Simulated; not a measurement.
CsPbI3: pressure series

Take CsPbI$_{3}$ in the cubic perovskite structure (space group Pm-3m, No. 221; a = 6.390 Å) as the base.

Cell and atoms are relaxed at each pressure.

Levels (PAW): PBE (420 eV, no spin-orbit coupling); r2SCAN (500 eV, no spin-orbit coupling).

The base cell above is that of PBE; each level relaxes its own structures.

| case | lattice parameter a, PBE | lattice parameter a, r2SCAN |
|---|---|---|
| pressure −2 GPa | 6.916 Å | 6.741 Å |
| pressure −1 GPa | 6.570 Å | 6.484 Å |
| pressure 3 GPa | 6.088 Å | 6.061 Å |
| pressure 7 GPa | 5.859 Å | 5.845 Å |
| pressure 15 GPa | 5.591 Å | 5.588 Å |
| pressure 30 GPa | 5.308 Å | 5.313 Å |
| pressure 50 GPa | 5.087 Å | 5.095 Å |
| pressure 75 GPa | 4.906 Å | 4.916 Å |
| pressure 100 GPa | 4.776 Å | 4.788 Å |

The two levels differ by at most about 0.175 Å. They put the cases in the same order.

The mesh was chosen for an insulator and is coarse for the gapless case. Load acts through the strain it causes; cell and atoms are relaxed under it. Stability against distortions was not tested. Competing high-pressure phases were not computed. All final runs are without spin polarisation. Many cubic perovskites are stable only at high temperature; tilts and polar distortions were not tested. This is not the structure that CsPbI3 has at room temperature and ambient pressure.
